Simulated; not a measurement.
Cell and atoms of liquid or glassy (it is in mid-quench) Si32N40H12: The frame is taken from the quench, at a set temperature of 2392 K (mean kinetic temperature of the ramp that ends there 2635 K), run with the CHGNet potential and a short-range wall. N atoms were pushed apart under 1.9 Å during the dynamics, to hinder bonds among them. The volume is set by the preparation, not predicted. It is a model cell: composition and starting density were chosen by hand, and all elements were melted together. Formal charges leave 20 electrons over. Levels lie close to the Fermi energy in this frame, and no moments were tried. The stretch lasted under a few ps.

```
H3N10Si8
1.0
    9.59660     0.00000     0.00000
    0.00000     9.59660     0.00000
    0.00000     0.00000     9.59660
Si N H
32 40 12
Direct
  0.44478   0.40527   0.11687
  0.94912   0.18153   0.71584
  0.84089   0.86660   0.55321
  0.82311   0.53868   0.07910
  0.73840   0.06086   0.28913
  0.68307   0.06313   0.87346
  0.26418   0.41622   0.29673
  0.16199   0.91696   0.68607
  0.01317   0.36568   0.53445
  0.77382   0.81968   0.28751
  0.41462   0.99513   0.75085
  0.88297   0.50065   0.38052
  0.03597   0.92959   0.18775
  0.44936   0.19664   0.39032
  0.33594   0.75659   0.92735
  0.47888   0.64371   0.42101
  0.41844   0.24648   0.90854
  0.71383   0.23540   0.49030
  0.12846   0.09258   0.88806
  0.88218   0.79234   0.88531
  0.52009   0.98641   0.51684
  0.66913   0.35097   0.16224
  0.10059   0.65815   0.04316
  0.26433   0.15432   0.16750
  0.66378   0.12388   0.06595
  0.29982   0.94103   0.38741
  0.99564   0.25610   0.07239
  0.63502   0.56748   0.89334
  0.61724   0.76412   0.68377
  0.93443   0.41823   0.88284
  0.12621   0.72462   0.42519
  0.48163   0.81284   0.20798
  0.28987   0.25713   0.39134
  0.01672   0.23681   0.87983
  0.63177   0.22250   0.30602
  0.58841   0.46361   0.03352
  0.79766   0.77200   0.71461
  0.49106   0.23800   0.09249
  0.08788   0.49220   0.39604
  0.45876   0.74256   0.06025
  0.29078   0.86295   0.79779
  0.01310   0.47336   0.02693
  0.69263   0.92294   0.43465
  0.77374   0.18201   0.77484
  0.90355   0.00163   0.31836
  0.12400   0.24477   0.17598
  0.45564   0.02131   0.36034
  0.33673   0.76067   0.38721
  0.81557   0.39917   0.52147
  0.03420   0.00263   0.03966
  0.80326   0.50605   0.87038
  0.04401   0.87441   0.53597
  0.62628   0.64584   0.54277
  0.39759   0.49188   0.36546
  0.27618   0.11926   0.97092
  0.57450   0.92132   0.67629
  0.61657   0.73437   0.27924
  0.80765   0.21145   0.10093
  0.90999   0.70568   0.40409
  0.51079   0.68817   0.80297
  0.21605   0.96951   0.23311
  0.02719   0.00698   0.76257
  0.79081   0.46903   0.23701
  0.52906   0.13296   0.84308
  0.12088   0.74216   0.21455
  0.05335   0.42730   0.72572
  0.32078   0.00593   0.57008
  0.61509   0.95810   0.17250
  0.85100   0.69859   0.04043
  0.22929   0.61640   0.90692
  0.51280   0.26578   0.54473
  0.42473   0.40062   0.82287
  0.92551   0.99005   0.41764
  0.56127   0.72231   0.01822
  0.73219   0.62803   0.49969
  0.48878   0.37465   0.52223
  0.91638   0.95032   0.95874
  0.06180   0.71695   0.87914
  0.65067   0.64707   0.23105
  0.02986   0.52199   0.68455
  0.49701   0.23821   0.64558
  0.74232   0.21993   0.69205
  0.28208   0.52779   0.93141
  0.35836   0.47847   0.79310
```

All values below come from PBE, scalar-relativistic without spin-orbit coupling (plane waves to 420 eV, PAW). Sampling: the zone centre alone; Fermi-Dirac width 0.1 eV; no spin polarisation. One k-point is coarse where levels lie close to the Fermi energy, as here: forces can move by some tenths of an eV/Å on a denser mesh.

Question: What static pressure (without the ions' kinetic part) does the frame have on this sampling and cutoff?

Answer: 7.50 GPa

Question: List the forces that the calculation returns.

Answer: 
| atom | Fx | Fy | Fz |
|---|---|---|---|
| Si1 | -3.19 | 2.21 | 1.39 |
| Si2 | -0.14 | -1.76 | -0.36 |
| Si3 | 2.08 | -2.46 | 1.29 |
| Si4 | 2.91 | -0.78 | -2.03 |
| Si5 | -3.11 | 0.26 | 2.28 |
| Si6 | 2.73 | -3.13 | -6.69 |
| Si7 | -3.27 | -2.65 | 1.03 |
| Si8 | -1.45 | 0.88 | -4.53 |
| Si9 | 0.74 | -1.69 | 3.96 |
| Si10 | 1.68 | -1.00 | 0.93 |
| Si11 | 0.26 | 0.99 | -0.66 |
| Si12 | 1.29 | 3.27 | 1.03 |
| Si13 | 3.38 | -2.03 | 3.22 |
| Si14 | 0.71 | 0.47 | -1.38 |
| Si15 | 2.88 | -2.76 | -1.24 |
| Si16 | 0.31 | -1.02 | 0.49 |
| Si17 | -2.52 | 0.06 | 0.79 |
| Si18 | 0.05 | 0.88 | -0.47 |
| Si19 | -2.63 | -1.15 | 3.01 |
| Si20 | -0.23 | 1.02 | -0.68 |
| Si21 | 3.30 | -1.65 | 1.04 |
| Si22 | 1.01 | -1.03 | 2.77 |
| Si23 | -0.94 | -0.79 | 0.84 |
| Si24 | 0.56 | -3.28 | 0.18 |
| Si25 | -4.20 | -2.32 | 3.71 |
| Si26 | -0.69 | 0.36 | 0.72 |
| Si27 | -1.92 | -0.34 | -1.91 |
| Si28 | -2.14 | -0.39 | -2.41 |
| Si29 | 1.85 | -6.83 | 0.54 |
| Si30 | 8.37 | -3.84 | -5.71 |
| Si31 | -2.89 | -1.00 | -1.76 |
| Si32 | -0.82 | 5.66 | 1.94 |
| N33 | -1.32 | 0.24 | -3.04 |
| N34 | -0.35 | 1.05 | 2.59 |
| N35 | 0.48 | 0.91 | 1.96 |
| N36 | 2.87 | 1.89 | 0.15 |
| N37 | 0.68 | 0.61 | -0.57 |
| N38 | 0.74 | -2.96 | -1.40 |
| N39 | -1.38 | -1.13 | 0.83 |
| N40 | -1.21 | -0.95 | -3.65 |
| N41 | 0.56 | 1.34 | 0.32 |
| N42 | -1.18 | 0.11 | 3.28 |
| N43 | 1.81 | 0.33 | 0.96 |
| N44 | 4.44 | -1.67 | 3.39 |
| N45 | 1.65 | -0.63 | -5.13 |
| N46 | -1.24 | 2.58 | 1.60 |
| N47 | -0.57 | -0.07 | -1.69 |
| N48 | 1.26 | 0.03 | 0.24 |
| N49 | 1.67 | 0.34 | -2.36 |
| N50 | -1.60 | 1.75 | -4.00 |
| N51 | -7.62 | 2.68 | 0.00 |
| N52 | 2.27 | -0.91 | 0.77 |
| N53 | -1.28 | -0.04 | -1.03 |
| N54 | 4.36 | 4.04 | 1.97 |
| N55 | 3.39 | 2.32 | 0.25 |
| N56 | -3.86 | 5.54 | 0.05 |
| N57 | 0.12 | -4.87 | 1.46 |
| N58 | 1.98 | 2.85 | 1.87 |
| N59 | -3.04 | -0.83 | -0.63 |
| N60 | 1.27 | -1.82 | 2.37 |
| N61 | 0.21 | 3.13 | 0.99 |
| N62 | 2.05 | 1.10 | -0.49 |
| N63 | -0.95 | 0.13 | -0.99 |
| N64 | -3.91 | -2.43 | -2.98 |
| N65 | -2.08 | -0.44 | -1.67 |
| N66 | -1.58 | 0.89 | -1.70 |
| N67 | -1.26 | -1.25 | 2.08 |
| N68 | 3.74 | 2.99 | -1.10 |
| N69 | -0.38 | 4.08 | 0.36 |
| N70 | -0.31 | 0.14 | 2.23 |
| N71 | 2.77 | 3.33 | -0.33 |
| N72 | 0.09 | -1.33 | 0.80 |
| H73 | 1.42 | 0.51 | 2.25 |
| H74 | -1.08 | 0.67 | 0.32 |
| H75 | -2.36 | 0.56 | 0.88 |
| H76 | -0.11 | -0.95 | 1.01 |
| H77 | 0.59 | -0.44 | 0.15 |
| H78 | -1.87 | 1.24 | 0.26 |
| H79 | -0.56 | -1.25 | -0.59 |
| H80 | 0.18 | 1.67 | 0.21 |
| H81 | -0.38 | 0.25 | 0.50 |
| H82 | -3.35 | 1.96 | -3.97 |
| H83 | 0.27 | -0.69 | 0.20 |
| H84 | -0.03 | -0.75 | -0.26 |
(forces in eV/Å)
